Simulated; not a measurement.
## SrTe: response to strain

Base system: SrTe in the rock salt structure (space group Fm-3m, No. 225; a = 6.607 Å). Axes: x, y, z lie along the cube axes.

Strains are applied to the cell and any free atomic positions relax.

Level of theory: PBEsol/PAW, no spin-orbit coupling.

Notes on the quantities. energy relative to the base: free energy F.

```json
[
 {"change": "base", "smallest direct gap": "2.33 eV", "band gap": "1.57 eV", "volume per atom": "36.05 Å³", "energy relative to the base": "0 meV/atom", "electron mass": "1.3 mₑ along k, 0.24 mₑ across (at X)"},
 {"change": "uniaxial strain ε_zz = −3.00 %", "smallest direct gap": "2.23 eV", "band gap": "1.44 eV", "volume per atom": "34.96 Å³", "energy relative to the base": "+10 meV/atom", "electron mass": "1.2 mₑ along k, 0.24 mₑ across (at X)"},
 {"change": "uniaxial strain ε_zz = −1.50 %", "smallest direct gap": "2.28 eV", "band gap": "1.51 eV", "volume per atom": "35.51 Å³", "energy relative to the base": "+2.3 meV/atom", "electron mass": "1.3 mₑ along k, 0.24 mₑ across (at X)"},
 {"change": "uniaxial strain ε_zz = −1.00 %", "smallest direct gap": "2.30 eV", "band gap": "1.53 eV", "volume per atom": "35.69 Å³", "energy relative to the base": "+1.0 meV/atom", "electron mass": "1.3 mₑ along k, 0.24 mₑ across (at X)"},
 {"change": "uniaxial strain ε_zz = −0.50 %", "smallest direct gap": "2.31 eV", "band gap": "1.55 eV", "volume per atom": "35.87 Å³", "energy relative to the base": "+0.2 meV/atom", "electron mass": "1.3 mₑ along k, 0.24 mₑ across (at X)"},
 {"change": "uniaxial strain ε_zz = +0.50 %", "smallest direct gap": "2.33 eV", "band gap": "1.58 eV", "volume per atom": "36.23 Å³", "energy relative to the base": "+0.2 meV/atom", "electron mass": "1.3 mₑ along k, 0.24 mₑ across (at X)"},
 {"change": "uniaxial strain ε_zz = +1.50 %", "smallest direct gap": "2.33 eV", "band gap": "1.60 eV", "volume per atom": "36.59 Å³", "energy relative to the base": "+2.0 meV/atom", "electron mass": "1.3 mₑ along k, 0.25 mₑ across (at X)"},
 {"change": "uniaxial strain ε_zz = +2.00 %", "smallest direct gap": "2.33 eV", "band gap": "1.61 eV", "volume per atom": "36.77 Å³", "energy relative to the base": "+3.6 meV/atom", "electron mass": "1.3 mₑ along x, 0.24 mₑ along y, 0.26 mₑ along z (at X)"},
 {"change": "uniaxial strain ε_zz = +2.50 %", "smallest direct gap": "2.33 eV", "band gap": "1.62 eV", "volume per atom": "36.95 Å³", "energy relative to the base": "+5.4 meV/atom", "electron mass": "1.3 mₑ along x, 0.24 mₑ along y, 0.26 mₑ along z (at X)"},
 {"change": "uniaxial strain ε_zz = +3.00 %", "smallest direct gap": "2.33 eV", "band gap": "1.64 eV", "volume per atom": "37.13 Å³", "energy relative to the base": "+7.7 meV/atom", "electron mass": "1.3 mₑ along x, 0.24 mₑ along y, 0.26 mₑ along z (at X)"}
]
```

With Te present, leaving out spin-orbit coupling can change the band edges. Effective masses come from finite differences of ±0.01 Å⁻¹. Along k means along the line from Γ to the band edge. No phonon test of stability was made.
